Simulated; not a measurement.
Input:

```
CELL_PARAMETERS angstrom
      3.22983     0.00000     0.00000
     -1.61492     2.73156     0.00000
      0.00000     0.00000    12.14083
ATOMIC_POSITIONS crystal
  W  0.66599 0.33199 0.75000
  W  0.33401 0.66801 0.25000
  S  0.66882 0.33763 0.37864
  S  0.33118 0.66237 0.87864
  S  0.33118 0.66237 0.62136
  S  0.66882 0.33763 0.12136
```

No spin polarisation.

Computed with PBE-D3(BJ)/PAW, no spin-orbit coupling. k-mesh 12×12×3 (Γ-centred); smearing 0.05 eV (Fermi–Dirac).

**Question.** Predict the pressure (mean of the normal stresses, compression positive).

**Answer.** -2.35 GPa.

**Question.** What valence-band top at Γ (three highest levels, from the VBM) does the calculation give?

**Answer.** 0.00, -1.19, -1.40 eV.

**Question.** Predict the band gap.

**Answer.** 0.89 eV.

Spin-orbit coupling, missing from the scalar runs, can matter with W. The cells carry an imposed strain or load. No phonon test of stability was made. The cell was made from WS$_{2}$ (space group P6_3/mmc, No. 194; layered, stacked along the Cartesian z axis) by this change: uniaxial strain ε_xx = +2.40 %.
